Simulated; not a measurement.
## Computed paths: interstitial Cu in hexagonal WC, neutral cell

Consider interstitial Cu in hexagonal WC, neutral cell. Method: PBE, PAW (plane waves to 420 eV).

Settings: 54 host sites, the relaxed PBE lattice, a 3×3×3 k-point mesh shifted by half a step along c, smearing 0.10 eV, spin-restricted, no image-charge correction. Static, classical nuclei. Spin-orbit coupling is left out. Sites that were not tried may lie lower.

Barriers: single points on a 4×4×4 k-point mesh shifted by half a step along c at the bands' geometries.

| Route | Start site over the lowest site run (eV) | Hop (Å) | Forward barrier (eV) | Backward barrier (eV) | Neighbours at the start | Neighbours at the saddle | Saddle order | Forward, on the band's own sampling (eV) |
|---|---|---|---|---|---|---|---|---|
| Cu moves alone to another site | 0.00 | 2.84 | 5.92 | 5.92 | 3 C at 1.84; 6 W at 2.34 Å | 6 C at 2.23; 3 W at 2.06 Å | not checked, on a symmetry element | 5.93 |

Paths come from climbing-image nudged elastic band runs.  A band can be held on a symmetry element, so unchecked saddle points there may be too high.
